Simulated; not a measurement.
Start of a relaxation of (Hf,Zr)O2 alloy cell HfZrO4 (tetragonal zirconia type start), prepared with a machine-learned potential:

```xyz
48
Lattice="7.2463 -0.0004 0.0029 -0.0004 7.2439 -0.0006 0.0043 -0.0009 10.5700" Properties=species:S:1:pos:R:3 pbc="T T T"
Hf     1.8059     1.8081     2.5364
Zr     1.7998     1.8067     7.9473
Hf     1.7995     5.4262     2.7216
Zr     1.8007     5.4269     7.9119
Hf     5.4203     1.8065     2.7228
Zr     5.4241     1.8064     7.9110
Hf     5.4306     5.4313     2.5360
Zr     5.4237     5.4284     7.9486
Hf    -0.0220    -0.0049    -0.1008
Zr    -0.0093     0.0019     5.2908
Hf    -0.0075     3.6141     0.1089
Zr    -0.0112     3.6233     5.2476
Hf     3.6161    -0.0054     0.1116
Zr     3.6156    -0.0031     5.2522
Hf     3.6009     3.6195    -0.0991
Zr     3.6125     3.6207     5.2909
O      1.9621    -0.0534     1.6511
O      1.7962     0.0131     6.8925
O      1.7630     3.6670     1.6221
O      1.8080     3.6085     6.8851
O      5.3874     0.0449     1.6225
O      5.4312    -0.0143     6.8862
O      5.5862     3.5692     1.6501
O      5.4205     3.6356     6.8910
O      1.7919    -0.0841     4.2452
O      1.8734     0.0313     9.5795
O      1.8127     3.7275     4.2381
O      1.7380     3.6492     9.5603
O      5.4365     0.1019     4.2363
O      5.3618     0.0248     9.5621
O      5.4128     3.5342     4.2436
O      5.4951     3.6516     9.5772
O      0.1327     1.7481     0.9920
O     -0.0189     1.8268     6.3093
O     -0.0293     5.4875     1.0041
O     -0.0019     5.4206     6.3084
O      3.5924     1.8670     1.0065
O      3.6246     1.7978     6.3086
O      3.7529     5.3715     0.9973
O      3.6041     5.4456     6.3136
O      0.0499     1.8221     3.6282
O     -0.0204     1.7255     8.9570
O     -0.0609     5.4387     3.6354
O     -0.0012     5.5819     8.9493
O      3.5619     1.8205     3.6354
O      3.6215     1.9603     8.9507
O      3.6754     5.4454     3.6311
O      3.6023     5.3448     8.9604
```

The numbers are results of PBE (plane waves to 420 eV, PAW), not measurements. Scalar-relativistic, without spin–orbit coupling. Its k-point mesh 3×3×2, Fermi–Dirac width 0.01 eV.

Held fixed: nothing of the cell; free forces relaxed under 0.03 eV/Å.

**Question.** What does it relax into, and how much energy is released?

**Answer.** The energy falls by 0.410 eV, and the end has space group Pmn2_1.

```xyz
48
Lattice="7.6300 0.0000 -0.0001 0.0000 6.9448 0.0000 0.0001 0.0000 10.4097" Properties=species:S:1:pos:R:3 pbc="T T T"
Hf     1.8997     1.7413     2.6509
Zr     1.9070     1.7413     7.8679
Hf     1.8997     5.2137     2.6509
Zr     1.9071     5.2137     7.8679
Hf     5.7147     1.7413     2.6508
Zr     5.7221     1.7413     7.8679
Hf     5.7147     5.2137     2.6508
Zr     5.7221     5.2137     7.8678
Hf    -0.0078     0.0051    -0.0613
Zr    -0.0005     0.0051     5.1314
Hf    -0.0078     3.4775    -0.0613
Zr    -0.0005     3.4775     5.1314
Hf     3.8072     0.0051    -0.0614
Zr     3.8145     0.0051     5.1313
Hf     3.8072     3.4775    -0.0614
Zr     3.8146     3.4775     5.1313
O      2.4997     0.0051     1.6606
O      1.3291     0.0051     6.8658
O      2.4998     3.4775     1.6606
O      1.3291     3.4775     6.8658
O      6.3148     0.0051     1.6606
O      5.1441     0.0051     6.8658
O      6.3147     3.4775     1.6605
O      5.1441     3.4775     6.8658
O      1.8641     0.0051     4.1680
O      1.9382     0.0051     9.3989
O      1.8641     3.4775     4.1680
O      1.9382     3.4775     9.3989
O      5.6791     0.0051     4.1680
O      5.7532     0.0051     9.3989
O      5.6791     3.4775     4.1679
O      5.7532     3.4775     9.3989
O      0.5922     1.7413     0.9289
O     -0.5784     1.7413     6.1335
O      0.5923     5.2137     0.9289
O     -0.5784     5.2137     6.1335
O      4.4073     1.7413     0.9289
O      3.2366     1.7413     6.1334
O      4.4073     5.2137     0.9289
O      3.2365     5.2137     6.1334
O      0.0306     1.7412     3.6003
O     -0.0433     1.7413     8.8312
O      0.0306     5.2137     3.6003
O     -0.0433     5.2137     8.8312
O      3.8456     1.7413     3.6003
O      3.7717     1.7413     8.8312
O      3.8456     5.2137     3.6003
O      3.7717     5.2137     8.8312
```
